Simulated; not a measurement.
How far PBE and r2SCAN part for Li, Li interstitial (started 1.76 Å from the nearest host atom)

Base system: a 12-atom supercell of Li in the bcc (W type) structure (space group Im-3m, No. 229; a = 3.4352 Å) at its relaxed geometry.

(Cell as relaxed with PBE.)

Levels (PAW): PBE (420 eV, no SOC); r2SCAN (500 eV, spin-orbit coupling left out).

Each level relaxes its own structure.

One thing is altered: one Li atom is added in an open site, starting 1.74 Å from the nearest host atom, atoms relaxed at fixed cell, starting from a slightly rattled geometry.

```json
[
 {"quantity": "final site of the added atom", "PBE": "10 Li at 2.47–3.40 Å", "r2SCAN": "?"},
 {"quantity": "pressure", "PBE": "1.4 GPa", "r2SCAN": "?"},
 {"quantity": "largest displacement of a host atom from its site in the perfect cell", "PBE": "1.02 Å", "r2SCAN": "?"}
]
```

Q: Given the PBE results, estimate those of r2SCAN.

A: 
- final site of the added atom, r2SCAN: 10 Li at 2.50–3.44 Å
- pressure, r2SCAN: 1.3 GPa
- largest displacement of a host atom from its site in the perfect cell, r2SCAN: 1.02 Å

They disagree on the final site of the added atom; the two agree on the largest displacement of a host atom from its site in the perfect cell. Neither level is exact; r2SCAN is the comparison here, not a measurement.

The cell is small, so the values are those of an ordered compound at a high defect concentration; dilute-limit values will differ.
